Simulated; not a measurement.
# Bader charge of Hf (e)

Cell A: Hf (hcp, P6₃/mmc), 2 atoms in the cell, k-point mesh 24×24×12 on the run's own vectors. Conventional cell: a = 3.204 Å, b = 3.204 Å, c = 5.072 Å, α = 90.00°, β = 90.00°, γ = 120.00°.

Cell B: HfO2 (P2₁/c), 12 atoms in the cell, k-point mesh 8×8×8 on the run's own vectors. Conventional cell: a = 5.161 Å, b = 5.212 Å, c = 5.352 Å, α = γ = 90.00°, β = 99.65°.

Plane-wave PAW calculations with the program, its default PAW set, cutoff 420 eV, 500 eV for r2SCAN. The structures are at rest with PBE; other levels are single points on them. Neutral cells; Fermi-Dirac smearing of at most 0.10 eV in the solids, energies taken to zero width. The lattices are those relaxed with PBE, so at other levels the solids can be strained, which adds to the spread. The structures are the rest points that the relaxations reached, not proven lowest. The runs are scalar-relativistic, without spin-orbit coupling. A dispersion term ran beside these levels; it doesn't touch the electrons. Electrons of density maxima off the nuclei are shared among the atoms. Mean over the atoms, with the range where they differ; positive means electrons lost.

| system | PBE | r2SCAN |
|---|---|---|
| A | 0.00 | 0.00 |
| B | 2.64 | … |

### Question
What belongs in the gaps?

### Answer

- B, r2SCAN: 2.73
